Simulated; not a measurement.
SiC (I-4m2), PBE with spin-orbit coupling, rigid bands: Condition of this run: uniaxial stress along [001] of -25 GPa (compression positive) (the target of the relaxation). band gap 0.94 eV, N_c = 1.01e19 cm⁻³ and N_v = 1.13e20 cm⁻³ at 300 K, conductivity masses along z (a = (0.00, 2.15, 2.33) Å; b = (2.15, 0.00, 2.33) Å; c = (2.15, 2.15, 0.00) Å) of 0.266 mₑ (electrons) and 0.719 mₑ (holes). Take k_BT = 0.02585 eV.

What built-in voltage has an abrupt junction with N_A = 1e16 and N_D = 1e17 cm⁻³, all dopants ionised?

V_bi = E_g/e − (k_BT/e) ln(N_c N_v/(N_A N_D)) = 0.94 − 0.02585 × 13.95 = 0.58 V. It follows the computed gap one for one.

Find the intrinsic carrier density and the intrinsic Fermi level.

n_i = √(N_c N_v) exp(−E_g/2k_BT) = 3.38e19 × exp(−18.18) = 4.3e11 cm⁻³. The level lies (k_BT/2) ln(N_v/N_c) = 31 meV from mid-gap (positive towards the conduction band). Each 0.1 eV added to the gap lowers n_i by a factor of 6.9.

What thermal injection velocity √(2k_BT/πm) limits a ballistic channel along the direction named?

1.04e7 cm/s for electrons and 6.35e6 cm/s for holes, a ratio of √(m_h/m_e) = 1.64, for dilute carriers.

Rigid, parabolic bands with the computed gap; masses take one relaxation time for all states. Geometry: cell and atoms relaxed with PBEsol.
